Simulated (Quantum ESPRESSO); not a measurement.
Refining one setting for SnAs (Fm-3m, 2 atoms in the cell)

```cif
data_As4Sn4
_chemical_formula_sum 'Sn4 As4'
_space_group_name_H-M_alt 'Fm-3m'
_space_group_IT_number 225
_space_group_name_Hall '-F 4 2 3'
_cell_length_a 5.75374
_cell_length_b 5.75374
_cell_length_c 5.75374
_cell_angle_alpha 90.000
_cell_angle_beta 90.000
_cell_angle_gamma 90.000
loop_
_atom_site_label
_atom_site_type_symbol
_atom_site_symmetry_multiplicity
_atom_site_Wyckoff_symbol
_atom_site_fract_x
_atom_site_fract_y
_atom_site_fract_z
_atom_site_occupancy
Sn1 Sn 4 b 0.50000 0.50000 0.50000 1
As1 As 4 a 0.00000 0.00000 0.00000 1
```
(The calculation used a cell of 2 atoms; values per cell refer to that cell.)

Method: PBEsol, PseudoDojo standard norm-conserving (PBESOL) pseudopotentials (plane waves; Quantum ESPRESSO 7.5).

The starting cell comes from a database of computed structures (which also holds hypothetical and non-ambient phases and stackings), without a prior relaxation at this level.

Held fixed: ecutwfc = 85 Ry; occupations = smearing; smearing = methfessel-paxton; degauss = 0.019992 Ry; potentials = {Sn: Sn.upf, As: As.upf}; conv_thr = 1e-10 Ry.

ΔF is the free energy per atom less that of the last row (automatic 19 19 19 0 0 0).

| K_POINTS | ΔF (meV/atom) | pressure (GPa) | k-points | plane waves |
|---|---|---|---|---|
| automatic 1 1 1 0 0 0 | 5853.1 | 68.01 | 1 | 4279 |
| automatic 2 2 2 0 0 0 | 965.5 | 6.19 | 3 | 4279 |
| automatic 3 3 3 0 0 0 | 97.7 | 0.28 | 4 | 4279 |
| automatic 4 4 4 0 0 0 | -6.7 | -2.05 | 8 | 4279 |
| automatic 5 5 5 0 0 0 | 20.4 | -1.80 | 10 | 4279 |
| automatic 6 6 6 0 0 0 | 22.8 | -1.64 | 16 | 4279 |
| automatic 7 7 7 0 0 0 | 20.1 | -1.45 | 20 | 4279 |
| automatic 8 8 8 0 0 0 | 17.1 | -1.42 | 29 | 4279 |
| automatic 10 10 10 0 0 0 | 4.4 | -1.50 | 47 | 4279 |
| automatic 11 11 11 0 0 0 | -1.02 | -1.54 | 56 | 4279 |
| automatic 13 13 13 0 0 0 | -2.2 | -1.54 | 84 | 4279 |
| automatic 16 16 16 0 0 0 | 0.64 | -1.51 | 145 | 4282 |
| automatic 19 19 19 0 0 0 | 0.00 | -1.50 | 220 | 4282 |

Pressure within 1 GPa of the last row: from K_POINTS = automatic 4 4 4 0 0 0 on; the one before it is off by 1.8 GPa. The value it settles on is -1.5 GPa at this level of theory and with the other settings as held.

Energy within 2 meV/atom of the last row: from K_POINTS = automatic 16 16 16 0 0 0 on; the one before it is off by 2.2 meV/atom. Only the last setting checks this, so the series should go further.
